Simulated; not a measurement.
Starting structure for the (0001) surface of wurtzite GaN, Ga-terminated, 2x2 Ga vacancy (bottom of the slab: 3 H on 4 bottom sites).

```xyz
42
Lattice="6.4370 0.0000 0.0000 -3.2185 5.5746 0.0000 0.0000 0.0000 28.5000" Properties=species:S:1:pos:R:3 pbc="T T T"
N      1.6092     0.9291     9.2238
N      4.8277     0.9291     9.2238
N      0.0000     3.7164     9.2238
N      3.2185     3.7164     9.2238
Ga     0.0000     1.8582     9.8701
Ga     3.2185     1.8582     9.8701
Ga    -1.6092     4.6455     9.8701
Ga     1.6092     4.6455     9.8701
N      0.0000     1.8582    11.8453
N      3.2185     1.8582    11.8453
N     -1.6092     4.6455    11.8453
N      1.6092     4.6455    11.8453
Ga     1.6092     0.9291    12.4916
Ga     4.8277     0.9291    12.4916
Ga     0.0000     3.7164    12.4916
Ga     3.2185     3.7164    12.4916
N      1.6092     0.9291    14.4669
N      4.8277     0.9291    14.4669
N      0.0000     3.7164    14.4669
N      3.2185     3.7164    14.4669
Ga     0.0000     1.8582    15.1131
Ga     3.2185     1.8582    15.1131
Ga    -1.6092     4.6455    15.1131
Ga     1.6092     4.6455    15.1131
N      0.0000     1.8582    17.0884
N      3.2185     1.8582    17.0884
N     -1.6092     4.6455    17.0884
N      1.6092     4.6455    17.0884
Ga     1.6092     0.9291    17.7347
Ga     4.8277     0.9291    17.7347
Ga     0.0000     3.7164    17.7347
Ga     3.2185     3.7164    17.7347
N      1.6092     0.9291    19.7099
N      4.8277     0.9291    19.7099
N      0.0000     3.7164    19.7099
N      3.2185     3.7164    19.7099
Ga     3.2185     1.8582    20.3562
Ga    -1.6092     4.6455    20.3562
Ga     1.6092     4.6455    20.3562
H      1.6092     0.9291     8.1438
H      4.8277     0.9291     8.1438
H      0.0000     3.7164     8.1438
```

The numbers are results of PBE (plane waves to 420 eV, PAW), not measurements.

Model: 42-atom slab, 12.2 Å thick at the start with caps and adatoms (thin: gaps and levels are the slab's own), 4x4x1 mesh, Fermi-Dirac 0.025 eV, dipole correction, 8 atoms held, the rest relaxed; symmetry of the start imposed; no spin, no spin-orbit, no U. Held atoms (counted from 1): 9, 10, 11, 12, 13, 14, 15, 16.

Q: Which atoms move most when this structure relaxes, how far, and what energy is gained?

A: the energy falls by 2.24 eV. It is one candidate, not shown to be the stable structure of the face. Moves over a fifth of the largest (Å, atoms counted from 1):

```
atom     Δx     Δy     Δz
----  -----  -----  -----
Ga37   0.00  -0.06  -0.35
Ga38   0.06   0.03  -0.35
Ga39  -0.06   0.03  -0.35
H40   -0.01   0.01   0.11
H41    0.01   0.01   0.11
H42    0.00  -0.01   0.11
Ga6    0.00   0.08  -0.01
Ga7   -0.07  -0.04  -0.01
Ga8    0.07  -0.04  -0.01
Ga32   0.00   0.00  -0.08
```

Path of the relaxation:

```csv
step,E − E_final (eV)
1,2.245
2,0.455
3,0.040
4,0.006
5,0.002
6,0.000
7,0.000
```
